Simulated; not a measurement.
Take WS2 in the 2H-MoS2 type structure (space group P6_3/mmc, No. 194; a = 3.1543 Å, c = 12.1409 Å; layered, stacked along the Cartesian z axis) as the base.

Method: PBE-D3(BJ), no spin-orbit coupling, earlier PAW set.

Before the change:

- Width of the top valence band = 1.88 eV
- Hole mass = 0.56, 0.56, 0.89 mₑ (at Γ)

It is then changed as follows: an isotropic linear strain of −1.49 %, atoms relaxed at fixed cell.

Task: What does the calculation give for the width of the top valence band after the change?

Result: The width of the top valence band goes up by 0.05 eV to 1.93 eV.

Task: What happens to the hole mass?

Result: The hole mass (principal values) goes from 0.56, 0.56, 0.89 mₑ (at Γ) to 0.55, 0.55, 0.86 mₑ (at Γ).

With W present, leaving out spin-orbit coupling can change the band edges. The levels and masses belong to the bands next to the band gap. Effective masses come from finite differences of ±0.01 Å⁻¹. Whether these cells are dynamically stable was not tested.
